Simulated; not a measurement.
Start of a relaxation of BP-ML on ZnO-ML (BP-ML is planar boron phosphide; ZnO-ML and BP-ML a predicted or substrate-bound sheet, here free; layers strained to one cell):

```yaml
crystal:
  lattice:
    - [3.27111, 0.00000, 0.00000]
    - [-1.63556, 2.83287, 0.00000]
    - [0.00000, 0.00000, 21.35000]
  atoms:
    - { symbol: Zn, position: [0.33333, 0.66667, 0.42155] }
    - { symbol: O, position: [0.66667, 0.33333, 0.42155] }
    - { symbol: B, position: [0.00000, 0.00000, 0.57845] }
    - { symbol: P, position: [0.33333, 0.66667, 0.57845] }
```

All values below come from PBE+D3(BJ) (plane waves to 420 eV, PAW). Scalar-relativistic, without spin–orbit coupling. Its k-point mesh 12×12×1, Fermi–Dirac width 0.01 eV. A dipole correction is on.

Held fixed: the whole cell; free forces relaxed under 0.012 eV/Å.

**Question.** What does it relax into, and how much energy is released?

**Answer.** The energy falls by 0.006 eV, and the end has space group P3m1, which the start had and the run cannot lower; the largest move of an atom within the cell is 0.094 Å (Zn1).

```yaml
crystal:
  lattice:
    - [3.27111, 0.00000, 0.00000]
    - [-1.63556, 2.83287, 0.00000]
    - [0.00000, 0.00000, 21.35000]
  atoms:
    - { symbol: Zn, position: [0.33333, 0.66667, 0.42595] }
    - { symbol: O, position: [0.66667, 0.33333, 0.42392] }
    - { symbol: B, position: [0.00000, 0.00000, 0.57579] }
    - { symbol: P, position: [0.33333, 0.66667, 0.57434] }
```
